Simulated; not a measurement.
Results of PBE0 (plane waves, PAW) for TlF (Pbcm, No. 57).

Run with plane-wave cutoff 460 eV, 6×4×4 k mesh (along the axes of the cell as run), Fermi–Dirac smearing 0.01 eV, scalar-relativistic PAW data made under PBE.

Cell (measured lattice):

```
CELL_PARAMETERS angstrom
      5.18300     0.00000     0.00000
      0.00000     5.48860     0.00000
      0.00000     0.00000     6.09556
ATOMIC_POSITIONS crystal
  Tl 0.25000 0.50960 0.25500
  Tl 0.75000 0.99040 0.25500
  Tl 0.25000 0.00960 0.74500
  Tl 0.75000 0.49040 0.74500
  F  0.25000 0.56280 0.85930
  F  0.75000 0.93720 0.85930
  F  0.25000 0.06280 0.14070
  F  0.75000 0.43720 0.14070
```

Problem. Give the computed band gap, smallest direct gap on the k points sampled and Γ–Γ gap.

Solution. 
- band gap: 4.48 eV
- smallest direct gap on the k points sampled: 4.64 eV
- Γ–Γ gap: 6.05 eV

Note: cell and atoms aren't relaxed at this level (largest force component 0.03 eV/Å, pressure 1.1 GPa).

Spin–orbit coupling is not included; with these elements it can move the gap by several tenths of an eV or more.

The program is a code for electronic structure.
